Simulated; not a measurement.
Worked example: self-consistent single point of a sheet of HfS₂ (3 atoms in the cell) in the unnamed code.

Method: HSE06, PAW files made with PBE (plane waves; the unnamed code).

```xyz
3
Lattice="3.6134 0.0000 0.0000 -1.8067 3.1293 0.0000 0.0000 0.0000 16.9379" Properties=species:S:1:pos:R:3 pbc="T T T"
Hf     0.0139    -0.0255     8.5165
S      0.0399     2.1172     9.9593
S      1.7529     1.0376     6.9311
```

Reference input (self-consistent single point, DFT, PBE, plane waves, PAW files): basis.ecutwfc = 420 eV; kpoints.mp_grid.grid = 6 6 1; hamiltonian.xc = pbe; hamiltonian.pseudopotentials = {kind: paw} (the program's default PAW files); scf.occupations.method = cold; scf.occupations.width = 0.1 eV. This run's input differs from it in these lines:

Unnamed-code input:
```diff
@@ -13,5 +13,6 @@
   mp_grid:
-    grid: [6, 6, 1]
+    grid: [4, 4, 1]
+    shift: [0.5, 0.5, 0.0]
 hamiltonian:
-  xc: pbe
+  xc: hse06
   pseudopotentials:
```

Log, with long lists cut:

```
   [... inner SCF lines left out ...]
SCF 1 stopped early in 7 iterations: F = -17530.971993 eV  dr2 = 5.31e-5
Functional: x = pbe(κ = 0.804, μ = 0.2195149727645171) + 0.25 (exact − pbe) at short range (hse, ω = 0.20786987370883472 Å⁻¹), c = pbe(β = 0.06672455060314922); HSE06 as pw.x's `hse` composes it (authors' and Libxc's form: `xc: wpbeh`)
Exchange kernel: α = 0.2500, screened, ω = 0.2079 Å⁻¹, Wigner–Seitz truncation, v(0) = 1022.6698 eV·Å³, q-mesh 4×4×1, nearest image of the exchange supercell L = 14.45 Å, pair-density grid 15×15×72, without the augmentation charges, whose exchange [...]
   [... lines left out ...]
hybrid outer 2: dexx = +1.833e-6 eV, tail = 6.24e-8 eV, Δε = 6.28e-3 eV (about 1.93e-4 eV left of the loop's levels), ΔF = 1.55e-2 eV/Å (tail 2.27e-3)
Exchange kernel: α = 0.2500, screened, ω = 0.2079 Å⁻¹, Wigner–Seitz truncation, v(0) = 1022.6698 eV·Å³, q-mesh 4×4×1, nearest image of the exchange supercell L = 14.45 Å, pair-density grid 15×15×72, without the augmentation charges, whose exchange [...]
SCF 4 converged in 2 iterations: F = -17532.584595 eV  dr2 = 3.07e-10
hybrid outer 3: dexx = +1.215e-9 eV, tail = 8.11e-10 eV, Δε = 1.19e-4 eV (about 2.05e-5 eV left of the loop's levels), ΔF = 9.80e-5 eV/Å (tail 3.31e-4)
hybrid SCF converged: 3 outer / 17 inner (+7 warm-up), last move |dexx| = 1.21e-9 eV, tail = 8.11e-10 eV
Stability not checked (fock_operator)
Free energy (F): -17532.584595 eV
Frozen-core exchange: fock
Internal energy: -17532.584595 eV  (E = F + TS)
E sigma→0 (E₀):  -17532.584595 eV
Fermi energy:    -0.818579 eV
--- Forces (eV/Å), atoms counted from 1 ---
  atom   1  Hf     0.06550252     0.14012286    -1.34584897
  atom   2  S     -0.33839880    -0.23109591    -0.08312944
  atom   3  S      0.27289510     0.09097459     1.42894851
--- Stress (GPa, compression-positive) ---
       -0.292268       0.323619      -0.770274
        0.323619      -0.389585      -0.399576
       -0.770274      -0.399576      -1.996566
  P = ⅓ Tr σ = -0.8928 GPa (-8.928 kbar)
  The stress holds the Pulay correction. Without it, at fixed plane waves, as pw.x and ABINIT print it: P = -0.9136 GPa
```

The run converged, with 24 iterations in all over 4 SCF loops. Against the reference run the largest force goes from 1.224 to 1.458 eV/Å and the gap on the mesh goes from 0.904 to 2.389 eV.

The starting cell was generated: these elements placed on a structure prototype, without a prior relaxation; it need not be a known phase or ordering of this composition. Its atoms were displaced at random. Spin-orbit coupling is off. Forces in this geometry exceed 1 eV/Å. The shifted mesh holds neither Γ, where the PBE run has its valence band top, nor M, so a gap read on it misses any band edge there and can come out too wide. The rise in the gap therefore mixes the change of mesh with that of functional and is not the effect of HSE06 alone.

Cost on one core of a shared machine: roughly 50 s.
